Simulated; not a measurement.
Consider HfC in the rock salt structure (space group Fm-3m, No. 225; a = 4.6513 Å; relaxed with 0.1 eV smearing). Axes: x, y, z lie along the cube axes.

Level of theory: PBE (PAW; 420 eV plane waves; spin-orbit coupling left out).

Before the change:

```
Property                        Result
-----------------------------  -------
Shortest interatomic distance  2.326 Å
Band gap                          zero
```

Now apply this change: a pure shear with ε_xy = ε_yx = 0.0171; the atoms relax in the strained cell.

**Question.** How does this affect the stress?

**Answer.** The stress (xx, yy, zz, yz, xz, xy; compression positive) is (0.1, 0.1, 0.0, 0.0, 0.0, -5.9) GPa.

**Question.** Estimate the effect on the energy relative to the base.

**Answer.** The energy increases by 7.9 meV/atom.

**Question.** What does the calculation give for the shortest interatomic distance after the change?

**Answer.** The shortest interatomic distance remains 2.326 Å.

**Question.** Estimate the effect on the band gap.

**Answer.** The band gap stays zero.

No phonon test of stability was made. The final runs are not spin-polarised.
